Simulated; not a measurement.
Starting structure for Au on monolayer 1H WS2, one in a 3x3 cell, started at the site 'bridge S-S (span 3.2 Å)'.

Host crystal: monolayer 1H WS2, with a band gap (PBE, scalar-relativistic without spin-orbit coupling).

```xyz
28
Lattice="9.5622 0.0000 0.0000 -4.7811 8.2811 0.0000 0.0000 0.0000 22.5000" Properties=species:S:1:pos:R:3 pbc="T T T"
W      0.0000     1.8402    11.2500
W     -1.5937     4.6006    11.2500
W     -3.1874     7.3610    11.2500
W      3.1874     1.8402    11.2500
W      1.5937     4.6006    11.2500
W      0.0000     7.3610    11.2500
W      6.3748     1.8402    11.2500
W      4.7811     4.6006    11.2500
W      3.1874     7.3610    11.2500
S      1.5937     0.9201    12.8212
S      0.0000     3.6805    12.8212
S     -1.5937     6.4409    12.8212
S      4.7811     0.9201    12.8212
S      3.1874     3.6805    12.8212
S      1.5937     6.4409    12.8212
S      7.9685     0.9201    12.8212
S      6.3748     3.6805    12.8212
S      4.7811     6.4409    12.8212
S      1.5937     0.9201     9.6788
S      0.0000     3.6805     9.6788
S     -1.5937     6.4409     9.6788
S      4.7811     0.9201     9.6788
S      3.1874     3.6805     9.6788
S      1.5937     6.4409     9.6788
S      7.9685     0.9201     9.6788
S      6.3748     3.6805     9.6788
S      4.7811     6.4409     9.6788
Au    -0.7968     2.3003    14.7212
```

These are PBE (plane waves to 420 eV, PAW) values and carry that method's errors.

Model: 28-atom slab, 2x2x1 mesh, Fermi-Dirac 0.01 eV, dipole correction, 1 atoms held, the rest relaxed; held to the part of the start's symmetry that mesh and held atoms allow; spin-polarised, no spin-orbit, no U, no dispersion correction. Held atoms (counted from 1): 5.

Which atoms move most when this structure relaxes, how far, and what energy is gained?

the energy falls by 0.13 eV. The run ends with a moment of 0.5 μB a cell, a value that depends on the mesh. At the end it is bonded to 2 S. In PBE this state lies 0.07 eV over the lowest of the starts that converged ('top S'). Moves over a fifth of the largest (Å, atoms counted from 1):

| atom | Δx | Δy | Δz |
|---|---|---|---|
| Au28 | -0.60 | 0.35 | 0.22 |

Path of the relaxation:

```json
[
 {"step": "1", "E − E_final (eV)": "0.130", "largest force component (eV/Å)": "0.847"},
 {"step": "2", "E − E_final (eV)": "0.056", "largest force component (eV/Å)": "0.359"},
 {"step": "3", "E − E_final (eV)": "0.020", "largest force component (eV/Å)": "0.160"},
 {"step": "4", "E − E_final (eV)": "0.006", "largest force component (eV/Å)": "0.037"},
 {"step": "5", "E − E_final (eV)": "0.001", "largest force component (eV/Å)": "0.036"},
 {"step": "6", "E − E_final (eV)": "0.000", "largest force component (eV/Å)": "0.010"}
]
```
